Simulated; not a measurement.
We consider cubic perovskite RbZnF₃, described by PBE-D4 (PAW).

Numerical settings: plane-wave cutoff 520 eV, 8×8×8 k mesh, Fermi–Dirac smearing 0.01 eV, scalar-relativistic PAW data made under PBE.

Response to compression and expansion:

```tsv
V (Å³/atom)	P (GPa)	direct gap at Γ (eV)	smallest gap on the k mesh (eV)
13.578	5.07	5.484	3.939
13.867	3.18	5.313	3.873
14.156	1.50	5.149	3.810
14.445	0.00	4.992	3.748
14.734	-1.34	4.841	3.688
15.023	-2.53	4.696	3.630
15.311	-3.59	4.557	3.573
```

The fundamental gap (3.75 eV at the equilibrium volume, with added k points) lies elsewhere than Γ–Γ.

Spin–orbit coupling is not included.
